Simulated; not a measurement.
A run: a single point on Mg2Si with a change (uniaxial stress, 5 GPa tension along x), its geometry relaxed with PBEsol; DFT with r2SCAN, PAW potentials and a 500 eV plane-wave cutoff, no spin-orbit coupling.

Input:

Input:
```yaml
crystal:
  lattice:
    - [0, 3.1394459182, 3.1394459182]
    - [3.3162043692, 0, 3.1394459182]
    - [3.3162043692, 3.1394459182, 0]
  atoms:
    - { symbol: Si, position: [0, 0, 0] }
    - { symbol: Mg, position: [0.25, 0.25, 0.25] }
    - { symbol: Mg, position: [0.75, 0.75, 0.75] }
basis: { ecutwfc: 500, ecutrho_ratio: 4, xc_grid: 4, fft_grid_basis: typed }
kpoints: { mp_grid: { grid: [13, 13, 13] } }
hamiltonian:
  xc: r2scan
  dispersion: none
  pseudopotentials: { kind: paw }
scf: { occupations: { method: fermi_dirac, width: 0.05 }, convergence: { dr2_threshold: 0.0000000003 } }
output: { forces: true, stress: true }
checkpoint: { write: state.ck, write_every: 1000 }
```

Output (explanatory and most iteration lines left out):

```
Pseudopotential: Si, paw, valence charge 4
Pseudopotential: Mg, paw, valence charge 10
Crystal: 3 atoms, lattice volume = 65.370 Å³
Basis set: ecut = 500 eV, 1689 PW (Γ), exchange–correlation on 144×144×144 points (64 copies of the dense FFT grid, shifted against one another)
Bands: 16, of which v1, the nominal top of the filled ones, is band 12 counted from 1 (11 counted from 0)
Symmetry: 16 space group operations
Space group: I4/mmm (ITA 139), of the structure as read, at distance tolerance 4.0e-5 Å
k-points: 196 of 2197
Functional: x = r2scan, c = r2scan; τ floored in thin density (d = 2e-4 eV/Å³)
SCF iter   1: F=—  HF=-4492.418972 eV  |F-HF|=—  |Δ(HF+E_count)|=         —  Δρ=6.69e-3  dr2=2.12e-2  dr2_τ=4.57e-3  ethr=1.77e-3  ⟨swp⟩=5.8  Hψ=17471  notcnv=0
SCF iter   2: F=—  HF=-4492.440567 eV  |F-HF|=—  |Δ(HF+E_count)|=   2.16e-2  Δρ=2.08e-3  dr2=1.96e-3  dr2_τ=6.33e-5  ethr=8.83e-5  ⟨swp⟩=2.0  Hψ=7842  notcnv=0
SCF 1 converged in 7 iterations: F = -4492.440815 eV  dr2 = 2.35e-11
SCF converged after 7 iterations
Free energy (F): -4492.440815 eV
Internal energy: -4492.440681 eV  (E = F + TS)
E sigma→0 (E₀):  -4492.440748 eV
Entropy (-TS):   -0.000133 eV (-0.044 meV/atom)
Fermi energy:    5.912020 eV
--- Forces (eV/Å), atoms counted from 1 ---
  atom   1  Si     0.00000000     0.00000000     0.00000000
  atom   2  Mg     0.00000000     0.00000000    -0.00000000
  atom   3  Mg    -0.00000000     0.00000000     0.00000000
--- Stress (GPa, compression-positive) ---
       -5.205407       0.000000       0.000000
        0.000000       0.448099      -0.000000
        0.000000       0.000000       0.448099
  P = ⅓ Tr σ = -1.4364 GPa (-14.364 kbar)
```

Single points use the geometry relaxed with PBEsol. Load acts through the strain it causes; cell and atoms are relaxed under it. Stability under load was not tested beyond the relaxation. The cell was made from Mg$_{2}$Si (space group Fm-3m, No. 225) by this change: uniaxial stress, 5 GPa tension along x.
